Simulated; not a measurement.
What x(As) = 0.5, 8 atoms, R3m does to BN

The parent structure is BN in the zinc blende structure (space group F-43m, No. 216; a = 3.606 Å).

The other end (x = 1) is BAs in the zinc blende structure (space group F-43m, No. 216): 13.55 Å³/atom, gap 1.08 eV.

It is then changed as follows: a fraction x = 0.5 of the N sites is given to As, ordered in a cell of 8 atoms (starting symmetry R3m) and fully relaxed.

Method: PBEsol (PAW; 420 eV plane waves; no spin-orbit coupling). Settings: 13×13×13 k-points, 0.05 eV Fermi–Dirac smearing, for the changed cell.

```json
[
 {"quantity": "volume per atom", "base": "5.86 Å³", "changed": "9.61 Å³", "shift": "+3.75 Å³"},
 {"quantity": "density", "base": "3.52 g/cm³", "changed": "4.77 g/cm³", "shift": "+1.26 g/cm³"},
 {"quantity": "shortest interatomic distance", "base": "1.561 Å", "changed": "1.526 Å", "shift": "-0.036 Å"},
 {"quantity": "band gap", "base": "4.30 eV", "changed": "zero", "shift": "–"},
 {"quantity": "mixing energy (to 0.01 eV only: unlike meshes or grids)", "base": "–", "changed": "+0.70 eV/atom", "shift": "–"},
 {"quantity": "deviation of the volume from the linear (Vegard-type) interpolation", "base": "–", "changed": "-0.9 %", "shift": "–"},
 {"quantity": "mean first-shell distances", "base": "–", "changed": "N–B 1.738 Å (end compound 1.561 Å), As–B 1.957 Å (end compound 2.065 Å)", "shift": "–"}
]
```

These are small ordered cells, not random alloys; other orderings at the same x differ. Relaxations can't break the symmetry they start with, and stability was not tested. Whether a small gap is open or closed can change with the level of theory.
